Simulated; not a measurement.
The parent structure is TiB₂ (space group P6/mmm, No. 191; a = 2.994 Å, c = 3.160 Å).

Calculations: LDA, PAW, 420 eV (no spin-orbit coupling).

Base values:

| Item | Result |
|---|---|
| Pressure | 0.0 GPa |
| Band gap | zero |

One thing is altered: an isotropic linear strain of +1.50 %, atoms relaxed at fixed cell.

Q: What does the calculation give for the energy relative to the base, pressure and band gap after the change?

A: The energy goes up by 14 meV/atom; the pressure (mean of the normal stresses, compression positive) goes from zero to -11.5 GPa; the band gap is still zero.

The mesh was chosen for an insulator and is coarse for the gapless case. No phonon test of stability was made. The final runs are not spin-polarised.
